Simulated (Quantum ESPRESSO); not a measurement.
## Several settings converged on Tl (P-3m1, 2 atoms in the cell)

```
CELL_PARAMETERS angstrom
      1.72481    -2.98746     0.00000
      1.72481     2.98746     0.00000
      0.00000     0.00000     5.50344
ATOMIC_POSITIONS crystal
  Tl 0.33333 0.66667 0.25909
  Tl 0.66667 0.33333 0.75000
```

Base method: PBE, SSSP 1.1.2 efficiency (PBE) pseudopotentials (plane waves; Quantum ESPRESSO 7.5).

Base settings: ecutwfc = 40 Ry; ecutrho = 320 Ry; occupations = smearing; smearing = gaussian; degauss = 0.0073499 Ry; potentials = {Tl: Tl_pbe_v1.2.uspp.F.UPF}; K_POINTS = automatic 6 6 3 0 0 0; conv_thr = 1e-10 Ry; mixing_beta = 0.5.

The count of work is k-points × plane waves × bands × iterations; it is no time. Core times come from one kind of shared machine, to one figure; runs under 30 s give none.

**Shifted k-point meshes**

Only quantities that move along the ladder and can be compared are tabulated.

```tsv
K_POINTS	free energy less the last step's (meV/atom)	pressure (GPa)	largest difference of a force vector from the last step's (eV/Å)	count of work / last	core time / last (rough)
automatic 2 2 1 1 1 1	48.04	1.98	0.005	0.0014	–
automatic 3 3 2 1 1 1	51.09	2.15	0.015	0.0047	–
automatic 4 4 3 1 1 1	-45.59	1.91	0.034	0.013	–
automatic 6 6 3 1 1 1	-1.71	2.31	0.035	0.028	–
automatic 7 7 4 1 1 1	-18.77	1.86	0.019	0.040	–
automatic 9 9 5 1 1 1	-4.34	1.92	0.007	0.099	0.1
automatic 11 11 6 1 1 1	4.95	1.99	0.002	0.14	0.2
automatic 13 13 7 1 1 1	1.75	2.05	0.004	0.23	0.3
automatic 21 21 12 1 1 1	0.00	1.99	0.000	1.0	1
```

Coarsest K_POINTS that holds the pressure within 0.2 GPa of the last step, with all finer ones: automatic 7 7 4 1 1 1, at 0.040 of the last step's count of work; the step before is off by 0.32 GPa.

Coarsest K_POINTS that holds the forces within 0.01 eV/Å of the last step, with all finer ones: automatic 9 9 5 1 1 1, at 0.099 of the last step's count of work and about 0.1 of the last step's time; the step before is off by 0.019 eV/Å.

Coarsest K_POINTS that holds the free energy within 2 meV/atom: not settled: the last two steps still differ by 1.7 meV/atom, over half the tolerance, so the ladder does not show it.

**The width of Fermi-Dirac smearing**

In this ladder: smearing = fermi-dirac; K_POINTS = automatic 10 10 5 0 0 0.

Narrow widths need finer meshes than wide ones, so the last steps can hold mesh noise.

Only quantities that move along the ladder and can be compared are tabulated; pressure and forces are left out, as mesh noise rules them at narrow widths.

```tsv
degauss	free energy less the last step's (meV/atom)	energy extrapolated to zero width less the last step's (meV/atom)
0.073499 Ry	-751.94	-40.76
0.036749 Ry	-198.33	-7.50
0.02205 Ry	-72.86	-3.83
0.0147 Ry	-32.64	-2.51
0.0073499 Ry	-7.18	-0.70
0.0036749 Ry	0.00	0.00
```

Widest degauss that holds the free energy within 5 meV/atom: not settled: the last two steps still differ by 7.2 meV/atom, over half the tolerance, so the ladder does not show it.

Widest degauss that holds the energy extrapolated to zero width within 2 meV/atom of the last step, with all finer ones: 0.0073499 Ry; the step before is off by 2.5 meV/atom.

The extrapolation to zero width removes most of the smearing's effect on the energy.

**The width of cold smearing**

In this ladder: smearing = marzari-vanderbilt; K_POINTS = automatic 10 10 5 0 0 0.

Narrow widths need finer meshes than wide ones, so the last steps can hold mesh noise.

Only quantities that move along the ladder and can be compared are tabulated; pressure and forces are left out, as mesh noise rules them at narrow widths.

| degauss | free energy less the last step's (meV/atom) |
|---|---|
| 0.073499 Ry | -1.77 |
| 0.036749 Ry | -0.84 |
| 0.02205 Ry | -0.11 |
| 0.0147 Ry | 0.10 |
| 0.0073499 Ry | 0.03 |
| 0.0036749 Ry | 0.00 |

Widest degauss that holds the free energy within 1 meV/atom of the last step, with all finer ones: 0.036749 Ry; the step before is off by 1.8 meV/atom.

On the base run: the starting cell has typed, rounded lattice constants, without a prior relaxation at this level. Its lattice was rescaled by up to half a per cent. One atom was moved a little off its site on purpose. Without a gap this mesh is coarse (it stands for a supercell whose shortest vector is 17 Å).

Left out of this page: 4 runs of the series outside the window shown, repeating another row's setting, or not comparable.
